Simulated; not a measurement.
Base system: Ni in the simple cubic structure (space group Pm-3m, No. 221; a = 2.3298 Å; ferromagnetic; a hypothetical phase, not in the database extracts checked).

(Cell as relaxed with PBE.)

Levels (PAW): PBE (420 eV, scalar-relativistic without spin-orbit coupling); PBEsol (420 eV, no spin-orbit coupling).

Each level relaxes its own structure.

| base | PBE | PBEsol |
|---|---|---|
| volume per atom | 12.65 Å³ | 12.00 Å³ |
| lattice parameter a | 2.330 Å | 2.289 Å |
| band gap | zero | zero |
| largest site moment | 0.59 μB | 0.53 μB |

The change: a hydrostatic pressure of 0.3 GPa.

```json
[
 {"quantity": "volume per atom", "PBE": "12.62 Å³", "PBEsol": "[?]"},
 {"quantity": "magnetic state", "PBE": "ferromagnetic", "PBEsol": "[?]"}
]
```

Problem. Predict the PBEsol column.

Solution. 
- volume per atom, PBEsol: 11.97 Å³
- magnetic state, PBEsol: ferromagnetic

PBE's volume per atom lies 0.65 Å³ above PBEsol's (5.4 %); the two agree on the magnetic state. Neither level is exact; PBEsol is the comparison here, not a measurement.

The magnetic state is the one reached from the starting moments; the real material's order can differ, and small cells can't hold many antiferromagnetic ones. Load acts through the strain it causes; cell and atoms are relaxed under it. Stability against distortions was not tested.
